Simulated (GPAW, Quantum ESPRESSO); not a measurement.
**One structure in several programs: CeMg6Zn (Amm2, 8 atoms in the cell)**

Self-consistent single point.

```xyz
8
Lattice="5.1739 0.0000 0.0000 0.0000 3.4158 5.8986 0.0000 -3.4158 5.8986" Properties=species:S:1:pos:R:3 pbc="T T T"
Ce     2.5870     0.0000     3.8430
Mg     0.0000     1.7669     4.9652
Mg     0.0000    -1.7669     4.9652
Mg     0.0000     0.0000     7.8785
Mg     2.5870     1.7748     6.8374
Mg     2.5870    -1.7748     6.8374
Mg     2.5870     0.0000     9.8761
Zn     0.0000     0.0000     1.9865
```

All programs got the same cell, k-point mesh and kind of occupations (in GPAW's words: kpts = 4 3 3; mesh shift (steps) = 0 0 0; occupations.name = methfessel-paxton; occupations.width = 0.05 eV; occupations.order = 0); potentials, basis and cutoffs are each program's usual ones.

```csv
code,model,pressure (GPa),largest force (eV/Å),cutoff
GPAW,"LDA (Perdew-Wang 92), GPAW PAW datasets LDA (gpaw-data 1.0.1)",-4.95,0.144,850 eV
Quantum ESPRESSO,"LDA (PZ), SSSP 1.1.2 efficiency (PBE) pseudopotentials",-4.96,0.153,50 Ry
```

Size of the force on each atom (eV/Å): Sizes of forces hide their directions.

| code | Ce1 | Mg2 | Mg3 | Mg4 | Mg5 | Mg6 | Mg7 | Zn8 |
|---|---|---|---|---|---|---|---|---|
| GPAW | 0.144 | 0.034 | 0.034 | 0.026 | 0.088 | 0.088 | 0.026 | 0.136 |
| Quantum ESPRESSO | 0.153 | 0.036 | 0.036 | 0.026 | 0.085 | 0.085 | 0.023 | 0.143 |

The spread over the programs that give each value: pressure within 0.01 GPa; largest force within 0.01 eV/Å.

The starting cell comes from a database of computed structures (which also holds hypothetical and non-ambient phases and stackings), without a prior relaxation at this level. Its lattice was rescaled by a random factor within 2.5 % of one. On GPAW's run: Spin-orbit coupling is off. Spin polarisation is off. The f electrons are in the valence without U or exact exchange, which can misplace them near the Fermi level. Spin-orbit terms, which matter for f shells, are left out. With a pressure of about -5 GPa the cell is away from its equilibrium volume at this level.

**Question.** Why do the programs differ, and what cannot be compared?

**Answer.** Differences of this kind can come from the potentials, where these differ, and from what each basis and cutoff leave unconverged. The valence holds different numbers of electrons (GPAW 84, Quantum ESPRESSO 44). The zero of total energies and Fermi levels follows the potentials and each program's conventions, so they are not compared here.

Left out of this page: unnamed code (with a known weakness of the program); CP2K (failed or unconverged); FLEUR (not drawn, or without a comparable value).

Keys are those of the unnamed code.
